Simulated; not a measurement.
**tetragonal BaTiO3 (0 0 1) on zinc-blende GaP (0 0 1) (film strained to the substrate, faces as cut)**

A periodic stack without vacuum, tetragonal BaTiO3 (0 0 1) on zinc-blende GaP (0 0 1) (film strained to the substrate, faces as cut): substrate slab Ga5P6, film Ba3Ti3O9, surface cells [[1, 0], [1, 1]] and [[0, 1], [-1, 0]], film strained by -2.3 and -2.3 %, faces P/P and OTi/BaO as cut (like faces can put a slab off its formula).

The start was prepared with a machine-learned potential, and the result is one local minimum, with the in-plane cell held and forces under 0.04 eV/Å; the film can end far from its bulk form.

Methods: PBE (plane waves to 420 eV, PAW); HSE06 (plane waves to 420 eV, PAW). Geometries and values that name no level are of the first. Scalar-relativistic, without spin–orbit coupling; PBE gaps are too small against experiment. Its k-point mesh 6×6×1, Fermi–Dirac width 0.05 eV. HSE06 ran on meshes of its own (6×6×6, 4×4×4); its edges and gaps are taken over the mesh and over extra points off it, mostly where PBE has its edges.

- interface area: 15.2 Å²
- period: 29.65 Å
- gaps between the outermost planes at the two interfaces: 1.60 and 2.66 Å
- Ba–P contacts across the interfaces within 1.22 times the sum of covalent radii: 2, mean 3.29 Å
- P–Ti contacts across the interfaces within 1.22 times the sum of covalent radii: 2, mean 3.02 Å
- Ba–Ga contacts across the interfaces within 1.22 times the sum of covalent radii: 1, mean 4.03 Å
- Ga–Ti contacts across the interfaces within 1.22 times the sum of covalent radii: 1, mean 3.31 Å
- shortest contact across the interfaces: a P–O bond between the substrate and the film's OTi face
- two interfaces: unlike, so that offsets are their mean
- Fermi level over the substrate's valence edge (PBE): +0.04 eV
- valence offset, film less substrate (PBE, at the middle of a substrate layer that carries a field): -1.63 eV
- conduction offset (PBE, at the middle of a substrate layer that carries a field): -1.31 eV
- valence offset, film less substrate (HSE06 edges on the PBE line-up, at the middle of a substrate layer that carries a field): -2.22 eV
- conduction offset (HSE06 edges on the PBE line-up, at the middle of a substrate layer that carries a field): -1.18 eV
- spin-polarised check at this geometry: falls back to no moment
- slope of the mean potential energy in the substrate: -1.1 MV/cm × e

```yaml
crystal:
  lattice:
    - [3.89303, 0.00011, 0.09901]
    - [0.00002, 3.89422, -0.00599]
    - [1.08116, 1.90027, 29.68191]
  atoms:
    - { symbol: Ga, position: [0.98312, 0.80373, 0.19418] }
    - { symbol: Ga, position: [0.52707, 0.34849, 0.10073] }
    - { symbol: Ga, position: [0.89409, 0.71716, 0.37990] }
    - { symbol: Ga, position: [0.43827, 0.25980, 0.28704] }
    - { symbol: Ga, position: [0.34813, 0.15879, 0.47346] }
    - { symbol: P, position: [0.00501, 0.32577, 0.14816] }
    - { symbol: P, position: [0.55134, 0.87062, 0.05441] }
    - { symbol: P, position: [0.91621, 0.23888, 0.33350] }
    - { symbol: P, position: [0.46090, 0.78186, 0.24076] }
    - { symbol: P, position: [0.82907, 0.34783, 0.51410] }
    - { symbol: P, position: [0.37201, 0.68724, 0.42645] }
    - { symbol: Ba, position: [0.76103, 0.55411, 0.66077] }
    - { symbol: Ti, position: [0.29682, 0.07212, 0.58515] }
    - { symbol: O, position: [0.26820, 0.07110, 0.64608] }
    - { symbol: O, position: [0.29742, 0.61466, 0.58241] }
    - { symbol: O, position: [0.80455, 0.13739, 0.56800] }
    - { symbol: Ba, position: [0.68971, 0.48485, 0.81159] }
    - { symbol: Ti, position: [0.22506, 0.02016, 0.73732] }
    - { symbol: O, position: [0.19626, 0.99117, 0.79773] }
    - { symbol: O, position: [0.22935, 0.52444, 0.72728] }
    - { symbol: O, position: [0.72988, 0.02453, 0.72647] }
    - { symbol: Ba, position: [0.61937, 0.41383, 0.96483] }
    - { symbol: Ti, position: [0.15573, 0.95077, 0.88798] }
    - { symbol: O, position: [0.12544, 0.92093, 0.94818] }
    - { symbol: O, position: [0.15630, 0.45200, 0.87808] }
    - { symbol: O, position: [0.65700, 0.95171, 0.87759] }
```
